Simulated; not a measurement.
The parent structure is SnS2 in the CdI2 type structure (space group P-3m1, No. 164; a = 3.669 Å, c = 5.808 Å; layered, stacked along the Cartesian z axis). Axes: x lies along a and z along c of the hexagonal cell.

One thing is altered: tensile biaxial strain of 1.78 % in the plane normal to [001], as in epitaxy on a mismatched substrate; the out-of-plane cell vector and the atoms relax.

Levels (PAW, earlier PAW set): PBE-D3(BJ) (420 eV, scalar-relativistic without spin-orbit coupling); r2SCAN (500 eV, spin-orbit coupling left out).

The geometry is relaxed with PBE-D3(BJ).

PBE-D3(BJ) smallest direct gap: 1.23 eV
PBE-D3(BJ) electron mass: 0.25, 0.43, 0.81 mₑ (off the special points)
PBE-D3(BJ) lowest conduction level above the VBM at special points: L 1.23 eV; Γ 1.23 eV; M 1.38 eV; K 1.59 eV

With r2SCAN at the same geometry, the smallest direct gap increases by 0.42 eV (1.23 eV → 1.65 eV); the electron mass (principal values) goes from 0.25, 0.43, 0.81 mₑ (off the special points) to 0.25, 0.45, 0.78 mₑ (off the special points); the lowest conduction level above the VBM at special points becomes L 1.51 eV; Γ 1.65 eV; M 1.65 eV; K 1.87 eV (PBE-D3(BJ): L 1.23 eV; Γ 1.23 eV; M 1.38 eV; K 1.59 eV).

Single points use the geometry relaxed with PBE-D3(BJ). Masses are band curvatures over ±0.01 Å⁻¹ around the edge. Stability against distortions was not tested.
